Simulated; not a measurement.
Worked example: self-consistent single point of the (001) slab of VBrO (cut from a parent of space group no. 59; 6 atoms in the cell) in the unnamed code.

Method of the run: PBEsol+U, default PAW files made with PBE (plane waves; the unnamed code).

```yaml
crystal:
  lattice:
    - [3.43849, 0.00000, 0.00000]
    - [0.00000, 3.78819, 0.00000]
    - [0.00000, 0.00000, 19.51759]
  atoms:
    - { symbol: V, position: [0.50000, 0.50000, 0.45380], spin: 2.0 }
    - { symbol: V, position: [0.00000, 0.00000, 0.54621], spin: 2.0 }
    - { symbol: Br, position: [0.00000, 0.50000, 0.35865] }
    - { symbol: Br, position: [0.50000, 0.00000, 0.64135] }
    - { symbol: O, position: [0.50000, 0.00000, 0.48325] }
    - { symbol: O, position: [0.00000, 0.50000, 0.51675] }
```
(The spins are starting values, not results.)

Reference input (self-consistent single point, DFT, PBEsol+U, plane waves, default PAW files made with PBE): basis.ecutwfc = 420 eV; kpoints.mp_grid.grid = 5 4 1; hamiltonian.xc = pbesol; hamiltonian.pseudopotentials = {kind: paw} (the program's default PAW files); hamiltonian.hubbard.sites = [{species: V, l: d, u_eff: 3.25}] eV; magnetization.spin_polarized = true; scf.occupations.method = fermi_dirac; scf.occupations.width = 0.01 eV. This run's input differs from it in these lines:

Unnamed-code input:
```diff
@@ -17,3 +17,3 @@
   mp_grid:
-    grid: [5, 4, 1]
+    grid: [5, 5, 1]
 hamiltonian:
```

Log, with long lists cut:

```
SCF iter   1: F=—  HF=-12366.787866 eV  |F-HF|=—  |Δ(HF+E_count)|=         —  Δρ=3.76e-2 (↑3.76e-2 ↓3.65e-2)  dr2=1.48e1  dr2_m=3.00e-1  M=4.000 μB ∫|m|=4.585 μB  β_m=1.00  ethr=3.10e-3  ⟨swp⟩=10.1  Hψ=3067  notcnv=0
all-band conjugate gradients solve this SCF's bands
preconditioner: auto → Resta (q_TF=auto, 2.094 Å⁻¹)
   [... lines left out ...]
SCF iter  21: F=—  HF=-12365.729973 eV  |F-HF|=—  |Δ(HF+E_count)|=   8.13e-7  Δρ=5.61e-6 (↑5.61e-6 ↓3.46e-6)  dr2=1.66e-7  dr2_m=1.60e-8  M=4.000 μB ∫|m|=4.279 μB  β_m=0.72  ethr=1.11e-10  ⟨swp⟩=6.0  Hψ=2545  notcnv=0
SCF iter  22: F=-12365.729973 eV  HF=-12365.729973 eV  |F-HF|=1.08e-9  |Δ(HF+E_count)|=   1.43e-8  Δρ=2.08e-6 (↑1.58e-6 ↓2.08e-6)  dr2=7.53e-9  dr2_m=6.27e-9  M=4.000 μB ∫|m|=4.279 μB  ethr=1.11e-10  ⟨swp⟩=3.1  Hψ=2193  notcnv=0
SCF 1 converged in 22 iterations: F = -12365.729973 eV  dr2 = 7.53e-9
Crystal: 6 atoms, lattice volume = 254.229 Å³
Symmetry: 4 space group operations
k-points: 9 of 25 (time reversal used)
Initial density: read from a saved state, or passed on in memory by an earlier SCF of this step, an earlier step, the calling program or the single point that …
Starting moments: Σ|m| = 4 μB on 2 of 6 sites; this step starts from the density that it was given
Initial wavefunctions: those read from a saved state, or passed on in memory by an earlier step or the calling program
iter 1 solved again at ethr=1.43e-11 eV; its pass at ethr=1.92e-6 eV (dr2=7.44e-9 eV) is discarded
   [... lines left out ...]
preconditioner: auto → Resta (q_TF=auto, 2.094 Å⁻¹)
spin=Collinear: Resta preconditioning applied to the charge; magnetization (m = ρ↑ − ρ↓) channel mixes plain (no charge-response kernel on spin).
Crystal: 6 atoms, lattice volume = 254.229 Å³
preconditioner: auto → Resta (q_TF=auto, 2.094 Å⁻¹)
spin=Collinear: Resta preconditioning applied to the charge; magnetization (m = ρ↑ − ρ↓) channel mixes plain (no charge-response kernel on spin).
Absolute magnetization: 4.2778 μB (∫|ρ↑−ρ↓|, with the PAW one-centre terms)
Free energy (F): -12365.729973 eV
Fermi energy:    -0.251031 eV
   [... lines left out ...]
--- Stress (GPa, compression-positive) ---
       -0.666494       0.000000       0.000000
        0.000000      -0.553180       0.000000
        0.000000       0.000000      -0.323629
  P = ⅓ Tr σ = -0.5144 GPa (-5.144 kbar)
  The stress holds the Pulay correction. Without it, at fixed plane waves, as pw.x and ABINIT print it: P = -0.6286 GPa
Occupation matrices written to occupation_matrices
```

The first self-consistent cycle converged in 22 iterations; with the passes that followed it, the run took 30 in all. The stress and pressure are averaged over the whole cell, vacuum included, so they are not those of a bulk crystal.

The starting cell comes from a database of computed structures (which also holds hypothetical and non-ambient phases and stackings), without a prior relaxation at this level. The slab is cut from that crystal, and its faces are unrelaxed. Its lattice was rescaled by up to half a per cent. The magnetic order is the one reached from the typed start; others were not searched systematically. With U or open f shells several self-consistent states can exist.

These are the values that this program gave, and no reference: magnets with a U can end in a higher state.

Cost on one core of a shared machine: roughly 90 s.
